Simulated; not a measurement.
The parent structure is TiC in the rock salt structure (space group Fm-3m, No. 225; a = 4.333 Å; relaxed with 0.1 eV smearing). Axes: x, y, z lie along the cube axes.

(Cell as relaxed with PBE.)

Levels (PAW): PBE (420 eV, no spin-orbit coupling); r2SCAN (500 eV, no SOC).

Each level relaxes its own structure.

| base | PBE | r2SCAN |
|---|---|---|
| volume per atom | 10.17 Å³ | 10.13 Å³ |
| lattice parameter a | 4.333 Å | 4.328 Å |
| band gap | zero | zero |

Perturbation: uniaxial stress, 0.5 GPa compression along x, with the cell and atoms free to relax against it.

```tsv
quantity	PBE	r2SCAN
energy relative to the base (free energy F)	0.0 meV/atom	…
band gap	zero	…
strain response (xx, yy, zz)	(−0.11, +0.02, +0.02) %	…
shortest interatomic distance	2.164 Å	…
```

Question: Given the PBE results, estimate those of r2SCAN.

Answer: 
- energy relative to the base (free energy F), r2SCAN: 0.0 meV/atom
- band gap, r2SCAN: zero
- strain response (xx, yy, zz), r2SCAN: (−0.10, +0.02, +0.02) %
- shortest interatomic distance, r2SCAN: 2.162 Å

PBE's shortest interatomic distance lies 0.0026 Å above r2SCAN's (0.1 %); the two agree on the energy relative to the base and band gap. Neither level is exact; r2SCAN is the comparison here, not a measurement.

Beyond what the load breaks, stability against distortions was not tested. All final runs are without spin polarisation.
